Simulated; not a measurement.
Subject: the strain energy of Si, cell A over cell B. The value is E(A) − E(B), in meV per atom.

A: Si (diamond, Fd-3m), 2 atoms in the cell, strained: lattice held at the given values, k-point mesh 8×8×8 on the run's own vectors.
```
CELL_PARAMETERS angstrom
      4.49081     0.00000     0.00000
      2.24541     3.88916     0.00000
      2.24541     1.29639     3.66673
ATOMIC_POSITIONS crystal
  Si 0.00000 0.00000 0.00000
  Si 0.25000 0.25000 0.25000
```

B: Si (diamond, Fd-3m), 2 atoms in the cell, strained: lattice held at the given values, k-point mesh 9×9×9 on the run's own vectors.
```
CELL_PARAMETERS angstrom
      3.83959     0.00000     0.00000
      1.91979     3.32518     0.00000
      1.91979     1.10839     3.13501
ATOMIC_POSITIONS crystal
  Si 0.00000 0.00000 0.00000
  Si 0.25000 0.25000 0.25000
```

Computed with an electronic-structure code (plane waves, PAW), its PAW set soft_1, cutoff 420 eV, 500 eV for r2SCAN. The structures are at rest with PBE+D3(BJ), within the held lattices; other levels are single points on them. Neutral cells; Fermi-Dirac smearing of at most 0.05 eV in the solids, energies taken to zero width. The lattices are those relaxed with PBE+D3(BJ) or held as stated, so at other levels the solids can be strained, which adds to the spread. A dispersion term (D3(BJ), or D4 for r2SCAN) was computed beside these levels and is taken off wherever the name lacks it. Nuclei at rest; no vibrational terms. No phonons were computed, so the higher form may be unstable once its symmetry is let go.

### Question
What value does r2SCAN+D4 give?

### Answer
901 meV/atom for A less B, so Si (diamond, Fd-3m) (B) lies lower.

### Question
List the value at the remaining levels and say how far they part.

### Answer
```json
[
 {"Method": "PBE", "value (meV/atom)": "778", "less r2SCAN+D4": "-123"},
 {"Method": "PBE+D3(BJ)", "value (meV/atom)": "810", "less r2SCAN+D4": "-91"},
 {"Method": "r2SCAN", "value (meV/atom)": "896", "less r2SCAN+D4": "-5"}
]
```

The levels span 123 meV/atom, from PBE (778) to r2SCAN+D4 (901).

The program is a first-principles code.
